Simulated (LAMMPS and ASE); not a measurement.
Interatomic potentials scored against PBE on 5 thermal frames of a melt or glass made from Co (hcp), 48 atoms, from DFT MD at 2210 K and 0 GPa (started from the melt; by its diffusion the run was liquid).

Reference: DFT, PBE without spin polarization, plane waves, the unnamed code's default PAW set, run with the unnamed code at one k-point, whose own sampling error enters the misses (most for metals); rms force 1.23 eV/Å, static pressure -2.7 GPa, which carries the basis error of a finite cutoff. Potentials ran in LAMMPS and ASE. The MPtrj networks were trained on PBE and PBE+U, and their training set holds relaxations of crystals, many of these compositions among them. Potentials trained on another functional, or fitted to measurement, also carry the gap between that and the reference. The reference leaves out cobalt's magnetic moments, while the MPtrj networks learnt from spin-polarized runs, so their misses, in pressure above all, also hold the effect of magnetism and aren't purely faults of the potentials.

- CHGNet r2SCAN: CHGNet transfer-learned on r2SCAN data
- SevenNet-0: SevenNet-0, trained on MPtrj
- fitted Lennard-Jones: Lennard-Jones 12-6 pair potential, with sigma and epsilon fitted to these very forces
- SevenNet-l3i5: SevenNet-l3i5, trained on MPtrj
- CHGNet 0.3.0: CHGNet 0.3.0, trained on MPtrj (PBE and PBE+U)
- MEAM MoCoNiVFeAlCr_2nn.meam: classical MD, LAMMPS pair style meam, file MoCoNiVFeAlCr_2nn.meam
- EAM-type CoAl.eam.alloy: classical MD, LAMMPS pair style eam/alloy, file CoAl.eam.alloy (outside the ground it was made for)

```csv
potential,force RMSE (eV/Å),RMSE over rms force,force correlation,relative energy RMSE (meV/atom),static pressure miss (GPa)
MEAM MoCoNiVFeAlCr_2nn.meam,0.26,0.21,0.98,8.3,+6.0
SevenNet-0,0.33,0.27,0.98,9.2,+9.6
EAM-type CoAl.eam.alloy,0.33,0.27,0.96,7.8,+9.1
CHGNet 0.3.0,0.35,0.29,0.99,8.5,+9.8
SevenNet-l3i5,0.36,0.29,0.99,9.1,+7.2
CHGNet r2SCAN,0.43,0.35,0.97,5.2,+8.3
fitted Lennard-Jones,0.50,0.41,0.91,13,+9.1
```
